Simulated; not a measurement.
Adsorption energy and surface dipole of H on the 1x1 (0001) surface of PdCoO2 (cut with top plane O), one in a 1x1 cell, started at the site 'top O', worked from the runs' numbers; total energies count from the potentials' own zero.

Host crystal: PdCoO2, a metal or without a clear band gap (PBE).

Method: PBE (plane waves to 420 eV, PAW).

Model: 8 atoms, H on a non-stoichiometric PdCo2O4 slab (planes O-Co-O-Pd-O-Co-O, a CoO2 layer on each face), 7.8 Å thick at the start under the adsorbate (thin: gaps and levels are the slab's own), 12x12x1 mesh, Fermi-Dirac 0.1 eV, dipole correction, 3 atoms held, the rest relaxed; held to the start's symmetry, so lower structures may exist; no spin (magnetic order not tried), no spin-orbit, no U, no dispersion correction. At the end it is bonded to O. In PBE it is, or lies within 0.03 eV of, the lowest of the starts that converged.

| quantity | value |
|---|---|
| slab with the adsorbate | -19507.204 eV |
| clean slab, same cell and mesh | -19491.002 eV |
| reference, ½ H2(g) | -15.872 eV |
| area of the cell | 7.10 Å² |
| change of the step from the bottom to the top vacuum level | -5.090 eV |

What is the adsorption energy against this reference?

E(slab + adsorbate) − E(slab) − E(reference) = -0.33 eV, so in this state the adsorbate is more stable than in the reference, at a coverage of 14.09 a nm².

What dipole does adsorption add to the slab along the outward normal (Helmholtz relation, ε₀ = 0.005526 e/(V·Å))?

p = −ε₀·A·ΔV = 0.200 e·Å = 0.96 D; its positive end points to the vacuum, which lowers the vacuum level.
